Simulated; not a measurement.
The reference is La (space group P6_3/mmc, No. 194; a = 3.784 Å, c = 12.068 Å; relaxed with 0.1 eV smearing).

Structures relaxed with r2SCAN, no spin-orbit coupling.

Base:

Simulated powder pattern, Cu Kα, λ = 1.54184 Å (kinematic, ideal powder, no thermal factors, no anomalous dispersion; the 10 strongest lines at most, above 2 %, up to 2θ = 90°):

```json
[
 {"2θ (°)": "28.22", "I/Imax (%)": "43", "hkl": "(101)"},
 {"2θ (°)": "29.61", "I/Imax (%)": "34", "hkl": "(004)"},
 {"2θ (°)": "31.06", "I/Imax (%)": "100", "hkl": "(102)"},
 {"2θ (°)": "35.33", "I/Imax (%)": "24", "hkl": "(103)"},
 {"2θ (°)": "48.10", "I/Imax (%)": "26", "hkl": "(110)"},
 {"2θ (°)": "53.45", "I/Imax (%)": "21", "hkl": "(106)"},
 {"2θ (°)": "57.50", "I/Imax (%)": "30", "hkl": "(114)"},
 {"2θ (°)": "58.36", "I/Imax (%)": "16", "hkl": "(202)"},
 {"2θ (°)": "78.91", "I/Imax (%)": "14", "hkl": "(212)"},
 {"2θ (°)": "81.63", "I/Imax (%)": "11", "hkl": "(118)"}
]
```

Now apply this change: every lattice vector is stretched by 1.24 %, atoms relaxed at fixed cell.

After the change:

Simulated powder pattern, Cu Kα, λ = 1.54184 Å (kinematic, ideal powder, no thermal factors, no anomalous dispersion; the 10 strongest lines at most, above 2 %, up to 2θ = 90°):

```
2θ (°)  I/Imax (%)    hkl
------  ----------  -----
27.87           43  (101)
29.24           34  (004)
30.67          100  (102)
34.88           24  (103)
47.47           26  (110)
52.75           21  (106)
56.73           31  (114)
57.58           16  (202)
77.76           14  (212)
80.43           11  (118)
```

The indices refer to the base's conventional cell; one index is shown for lines that coincide.

The cells carry an imposed strain or load. Stability against distortions was not tested.
